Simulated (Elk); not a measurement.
## How far to go with the k-point mesh at a smearing width of 0.02 eV: Cu (Fm-3m, 1 atom in the cell)

```
CELL_PARAMETERS angstrom
      0.00000     1.81042     1.81042
      1.81042     0.00000     1.81042
      1.81042     1.81042     0.00000
ATOMIC_POSITIONS crystal
  Cu 0.00000 0.00000 0.00000
```

Computed with PBE, all-electron FP-LAPW, Elk's shipped species files, APW+lo basis with extra local orbitals (Elk).

Base settings: xctype = 20; rgkmax = 7.5; stype = 3; swidth = 0.00367493 Ha; ngridk = 10 10 10; gmaxvr = 14 1/bohr; nxlo = 2; lorbcnd = true; lmaxi = 2.

In this ladder: swidth = 0.000734986 Ha.

Only quantities that move along the ladder and can be compared are tabulated.

The starting cell has typed, rounded lattice constants, without a prior relaxation at this level. Its lattice was rescaled by up to half a per cent. Spin polarisation is off. Values depend on the basis (sphere radii, cutoffs, local orbitals), which need not be converged.

Steps (ngridk): 6 6 6; 7 7 7; 8 8 8; 10 10 10; 12 12 12; 14 14 14; 17 17 17; 21 21 21; 25 25 25; 30 30 30; 37 37 37.

### Question
What is the coarsest ngridk that holds the free energy within 5 meV/atom of the last step, with all finer ones?

### Answer
12 12 12; the step before is off by 14 meV/atom.

```csv
ngridk,free energy less the last step's (meV/atom)
6 6 6,66.83
7 7 7,-38.72
8 8 8,31.00
10 10 10,14.42
12 12 12,3.86
14 14 14,-0.73
17 17 17,1.36
21 21 21,1.40
25 25 25,1.13
30 30 30,-0.68
37 37 37,0.00
```
